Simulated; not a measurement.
# A computed series for HfO2: response to strain

The parent structure is HfO2 (space group P4_2/nmc, No. 137; a = 3.6048 Å, c = 5.2650 Å). Axes: x, y, z lie along a, b, c of the conventional cell.

Strains are applied to the cell and any free atomic positions relax; under biaxial strain the out-of-plane vector relaxes too.

Level of theory: PBE, without spin-orbit coupling, earlier PAW set.

Notes on the quantities. electron mass: principal values.

```csv
change,electron mass,band gap,gap character
base,"0.88, 0.88, 1.0 mₑ (at Γ)",4.67 eV,"indirect, Z → Γ"
"biaxial strain −2.42 %, plane normal [001], relaxed out of plane","0.83, 0.83, 1.1 mₑ (at Γ)",4.69 eV,"indirect, Z → Γ"
"biaxial strain −1.23 %, plane normal [001], relaxed out of plane","0.85, 0.85, 1.0 mₑ (at Γ)",4.69 eV,"indirect, Z → Γ"
"biaxial strain −0.14 %, plane normal [001], relaxed out of plane","0.88, 0.88, 1.0 mₑ (at Γ)",4.67 eV,"indirect, Z → Γ"
isotropic strain +1.49 %,"0.63, 0.63, 2.1 mₑ (at Γ)",4.57 eV,"indirect, M–Γ (50 % along) → Γ"
uniaxial strain ε_xx = +2.79 %,"0.61, 0.62, 2.0 mₑ (at Γ)",4.49 eV,"indirect, k = (0.222, 0.222, 0) in the run's primitive reciprocal basis → Γ"
uniaxial strain ε_xx = +5.25 %,"0.60, 0.62, 2.0 mₑ (at Γ)",4.28 eV,"indirect, k = (1/3, 0.111, 0) in the run's primitive reciprocal basis → Γ"
uniaxial strain ε_zz = −2.61 %,"0.59, 0.59, 1.9 mₑ (at Γ)",4.50 eV,"indirect, M–Γ (63 % along) → Γ"
tensor shear ε_xy = −0.91 %,"0.87, 0.94, 1.1 mₑ (at Γ)",4.64 eV,"indirect, Γ–Z (86 % along) → Γ"
```

Spin-orbit coupling, missing from the scalar runs, can matter with Hf. Effective masses come from finite differences of ±0.01 Å⁻¹. Stability against distortions was not tested. This is not the structure that HfO2 has at room temperature and ambient pressure. Labels are those of the standard path for the cell's own space group.
